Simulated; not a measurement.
Electronic density of states of amorphous In₉Ga₉Zn₉O₃₇Sr, density 5.87 g/cm³, on a 2×2×2 Γ-centred mesh with a Gaussian width of 0.1 eV; energies count from the Fermi level, whose place inside the gap is arbitrary. Cell and mesh are small, so fine structure isn't converged. Level of theory: PBE, scalar-relativistic without spin-orbit coupling (plane waves to 420 eV, PAW). Sampling: a 2×2×2 Γ-centred mesh; Fermi-Dirac width 0.02 eV; no spin polarisation. At PBE the levels at the filled edge of the gap are localised (band-tail or defect states).

It comes from a melt-quench run on a machine-learned potential (CHGNet), relaxed afterwards by DFT. O atoms were pushed apart under 1.9 Å during the dynamics, to hinder bonds among them. The hot cell started wider than the set density and was brought back towards it in steps. It is the lowest in DFT energy of 2 quenches. It is a model cell: composition and starting density were chosen by hand, and all elements were melted together. No dispersion term was used. Its density started from a set value of 5.87 and ended at 5.87 g/cm³. The quench (nominally 260 K/ps over its main leg) was far faster than any real one, so the model tends to hold more defects than a real film. Values belong to this one cell and scatter from quench to quench. The volume was held where the preparation left it and the shape relaxed, at a PBE pressure of 2.4 GPa. Stress components on the final sampling reach 2.6 GPa.

| E - EF (eV) | states/(eV atom) |
|---|---|
| -12.00 | 0.03 |
| -11.90 | 0.00 |
| -11.80 | 0.00 |
| -11.70 | 0.00 |
| -11.60 | 0.00 |
| -11.50 | 0.00 |
| -11.40 | 0.00 |
| -11.30 | 0.00 |
| -11.20 | 0.00 |
| -11.10 | 0.00 |
| -11.00 | 0.00 |
| -10.90 | 0.00 |
| -10.80 | 0.00 |
| -10.70 | 0.00 |
| -10.60 | 0.00 |
| -10.50 | 0.00 |
| -10.40 | 0.00 |
| -10.30 | 0.00 |
| -10.20 | 0.00 |
| -10.10 | 0.00 |
| -10.00 | 0.00 |
| -9.90 | 0.00 |
| -9.80 | 0.00 |
| -9.70 | 0.00 |
| -9.60 | 0.00 |
| -9.50 | 0.00 |
| -9.40 | 0.00 |
| -9.30 | 0.00 |
| -9.20 | 0.00 |
| -9.10 | 0.00 |
| -9.00 | 0.00 |
| -8.90 | 0.00 |
| -8.80 | 0.00 |
| -8.70 | 0.00 |
| -8.60 | 0.00 |
| -8.50 | 0.00 |
| -8.40 | 0.00 |
| -8.30 | 0.00 |
| -8.20 | 0.00 |
| -8.10 | 0.00 |
| -8.00 | 0.00 |
| -7.90 | 0.00 |
| -7.80 | 0.00 |
| -7.70 | 0.00 |
| -7.60 | 0.00 |
| -7.50 | 0.00 |
| -7.40 | 0.00 |
| -7.30 | 0.02 |
| -7.20 | 0.13 |
| -7.10 | 0.29 |
| -7.00 | 0.32 |
| -6.90 | 0.21 |
| -6.80 | 0.19 |
| -6.70 | 0.28 |
| -6.60 | 0.34 |
| -6.50 | 0.38 |
| -6.40 | 0.40 |
| -6.30 | 0.43 |
| -6.20 | 0.49 |
| -6.10 | 0.53 |
| -6.00 | 0.57 |
| -5.90 | 0.62 |
| -5.80 | 0.74 |
| -5.70 | 0.84 |
| -5.60 | 0.99 |
| -5.50 | 1.09 |
| -5.40 | 1.18 |
| -5.30 | 1.25 |
| -5.20 | 1.25 |
| -5.10 | 1.19 |
| -5.00 | 1.21 |
| -4.90 | 1.21 |
| -4.80 | 1.07 |
| -4.70 | 0.95 |
| -4.60 | 0.92 |
| -4.50 | 0.83 |
| -4.40 | 0.70 |
| -4.30 | 0.64 |
| -4.20 | 0.58 |
| -4.10 | 0.60 |
| -4.00 | 0.62 |
| -3.90 | 0.66 |
| -3.80 | 0.68 |
| -3.70 | 0.63 |
| -3.60 | 0.60 |
| -3.50 | 0.61 |
| -3.40 | 0.63 |
| -3.30 | 0.66 |
| -3.20 | 0.71 |
| -3.10 | 0.68 |
| -3.00 | 0.65 |
| -2.90 | 0.65 |
| -2.80 | 0.65 |
| -2.70 | 0.66 |
| -2.60 | 0.67 |
| -2.50 | 0.69 |
| -2.40 | 0.73 |
| -2.30 | 0.81 |
| -2.20 | 0.87 |
| -2.10 | 0.84 |
| -2.00 | 0.82 |
| -1.90 | 0.85 |
| -1.80 | 0.91 |
| -1.70 | 0.91 |
| -1.60 | 0.94 |
| -1.50 | 0.93 |
| -1.40 | 0.92 |
| -1.30 | 0.90 |
| -1.20 | 0.81 |
| -1.10 | 0.78 |
| -1.00 | 0.67 |
| -0.90 | 0.52 |
| -0.80 | 0.52 |
| -0.70 | 0.52 |
| -0.60 | 0.34 |
| -0.50 | 0.28 |
| -0.40 | 0.19 |
| -0.30 | 0.05 |
| -0.20 | 0.00 |
| -0.10 | 0.00 |
| 0.00 | 0.00 |
| 0.10 | 0.00 |
| 0.20 | 0.00 |
| 0.30 | 0.01 |
| 0.40 | 0.02 |
| 0.50 | 0.00 |
| 0.60 | 0.00 |
| 0.70 | 0.00 |
| 0.80 | 0.00 |
| 0.90 | 0.00 |
| 1.00 | 0.00 |
| 1.10 | 0.00 |
| 1.20 | 0.00 |
| 1.30 | 0.00 |
| 1.40 | 0.01 |
| 1.50 | 0.06 |
| 1.60 | 0.08 |
| 1.70 | 0.05 |
| 1.80 | 0.03 |
| 1.90 | 0.01 |
| 2.00 | 0.03 |
| 2.10 | 0.06 |
| 2.20 | 0.06 |
| 2.30 | 0.08 |
| 2.40 | 0.09 |
| 2.50 | 0.10 |
| 2.60 | 0.08 |
| 2.70 | 0.04 |
| 2.80 | 0.04 |
| 2.90 | 0.05 |
| 3.00 | 0.06 |
| 3.10 | 0.10 |
| 3.20 | 0.12 |
| 3.30 | 0.10 |
| 3.40 | 0.12 |
| 3.50 | 0.16 |
| 3.60 | 0.18 |
| 3.70 | 0.21 |
| 3.80 | 0.20 |
| 3.90 | 0.21 |
| 4.00 | 0.24 |
| 4.10 | 0.22 |
| 4.20 | 0.18 |
| 4.30 | 0.18 |
| 4.40 | 0.22 |
| 4.50 | 0.22 |
| 4.60 | 0.23 |
| 4.70 | 0.24 |
| 4.80 | 0.23 |
| 4.90 | 0.26 |
| 5.00 | 0.27 |
| 5.10 | 0.30 |
| 5.20 | 0.30 |
| 5.30 | 0.28 |
| 5.40 | 0.28 |
| 5.50 | 0.28 |
| 5.60 | 0.29 |
| 5.70 | 0.36 |
| 5.80 | 0.39 |
| 5.90 | 0.33 |
| 6.00 | 0.29 |
| 6.10 | 0.30 |
| 6.20 | 0.35 |
| 6.30 | 0.32 |
| 6.40 | 0.30 |
| 6.50 | 0.33 |
| 6.60 | 0.35 |
| 6.70 | 0.38 |
| 6.80 | 0.40 |
| 6.90 | 0.41 |
| 7.00 | 0.37 |
| 7.10 | 0.39 |
| 7.20 | 0.37 |
| 7.30 | 0.34 |
| 7.40 | 0.35 |
| 7.50 | 0.30 |

The level gap on this mesh is 0.73 eV; the broadening fills part of it in the curve.
